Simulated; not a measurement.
# A computed series for ZnSiP2: response to strain

Base system: ZnSiP2 in the chalcopyrite structure (space group I-42d, No. 122).

```yaml
crystal:
  lattice:
    - [-2.70926, 2.70926, 5.26983]
    - [2.70926, -2.70926, 5.26983]
    - [2.70926, 2.70926, -5.26983]
  atoms:
    - { symbol: Zn, position: [0.00000, 0.00000, 0.00000] }
    - { symbol: Zn, position: [0.75000, 0.25000, 0.50000] }
    - { symbol: Si, position: [0.50000, 0.50000, 0.00000] }
    - { symbol: Si, position: [0.25000, 0.75000, 0.50000] }
    - { symbol: P, position: [0.87500, 0.85768, 0.48268] }
    - { symbol: P, position: [0.14232, 0.62500, 0.01732] }
    - { symbol: P, position: [0.37500, 0.39232, 0.51732] }
    - { symbol: P, position: [0.60768, 0.12500, 0.98268] }
```

Strains are applied to the cell and any free atomic positions relax.

The values are results of PBE (PAW; 420 eV plane waves; spin-orbit coupling left out), not measurements.

| isotropic strain (%) | band gap (eV) |
|---|---|
| 0 | 1.36 |
| 0.75 | ? |
| 1.5 | 1.46 |
| 2.25 | 1.51 |
| 3 | 1.55 |

Problem. Fit E_g = E₀ + Dε (ε in %) to the rows shown and predict the withheld row.

Solution. Least squares on the printed values gives E₀ = 1.36 eV, D = 64.0 meV per % of strain (largest residual 0.00 eV); this predicts 1.41 eV, and the run gives 1.41 eV, in agreement.

Whether these cells are dynamically stable was not tested.
